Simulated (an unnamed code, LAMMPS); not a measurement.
Σ41 (338) [1-10] symmetric tilt, annealed from start 1, in Al (fcc). Cell 25.88 × 17.15 × 26.02 Å, Al684, 684 atoms. Prepared with Mendelev's EAM (Al_mm.eam.fs) (LAMMPS): 40 ps at 600 K, cooling over 40 ps and minimisation with the cell free along the normal, at the potential's lattice parameter; then scaled to the PBE one. 

Basis: localised support functions (accuracy medium) on a full density matrix. k-points: zone centre alone; occupations: Fermi-Dirac, 0.10 eV; spin polarisation not allowed. Spin-orbit coupling is left out.

Question: Predict the bonding from PBE, support functions at accuracy medium on the grid of 420 eV in the unnamed code.

Answer: 
- coordination (neighbours within 3.387 Å) = 1.8 % 10-fold, 28.1 % 11-fold, 66.7 % 12-fold, 3.5 % 13-fold
- Al-Al bonds, mean ± spread = 2.867 ± 0.055 Å
- pressure = -0.42 GPa
